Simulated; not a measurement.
## ZnGeP2: response to strain

The parent structure is ZnGeP2 in the chalcopyrite structure (space group I-42d, No. 122; a = 5.4242 Å, c = 10.7095 Å). Axes: x, y, z lie along a, b, c of the conventional cell.

Strains are applied to the cell and any free atomic positions relax; under biaxial strain the out-of-plane vector relaxes too; under stress the whole cell relaxes.

Level of theory: Kohn–Sham DFT with the PBEsol functional, run with PAW and 420 eV plane waves, no SOC.

Notes on the quantities. energy relative to the base: free energy F.

```json
[
 {"change": "base", "band gap": "1.07 eV", "energy relative to the base": "0 meV/atom", "width of the top valence band": "1.50 eV", "smallest direct gap": "1.24 eV"},
 {"change": "biaxial strain −0.14 %, plane normal [001], relaxed out of plane", "band gap": "1.07 eV", "energy relative to the base": "0.0 meV/atom", "width of the top valence band": "1.49 eV", "smallest direct gap": "1.26 eV"},
 {"change": "biaxial strain +1.85 %, plane normal [001], relaxed out of plane", "band gap": "0.98 eV", "energy relative to the base": "+5.4 meV/atom", "width of the top valence band": "1.58 eV", "smallest direct gap": "1.03 eV"},
 {"change": "isotropic strain −0.68 %", "band gap": "1.04 eV", "energy relative to the base": "+2.2 meV/atom", "width of the top valence band": "1.55 eV", "smallest direct gap": "1.20 eV"},
 {"change": "uniaxial strain ε_zz = −2.45 %", "band gap": "0.96 eV", "energy relative to the base": "+4.9 meV/atom", "width of the top valence band": "1.66 eV", "smallest direct gap": "0.99 eV"},
 {"change": "uniaxial stress, 2 GPa compression along z", "band gap": "0.96 eV", "energy relative to the base": "+2.8 meV/atom", "width of the top valence band": "1.63 eV", "smallest direct gap": "1.00 eV"},
 {"change": "uniaxial stress, 2 GPa tension along z", "band gap": "1.05 eV", "energy relative to the base": "+2.5 meV/atom", "width of the top valence band": "1.42 eV", "smallest direct gap": "1.30 eV"},
 {"change": "tensor shear ε_yz = −1.18 %", "band gap": "0.96 eV", "energy relative to the base": "+2.3 meV/atom", "width of the top valence band": "–", "smallest direct gap": "1.17 eV"}
]
```

Stability under load was not tested beyond the relaxation.
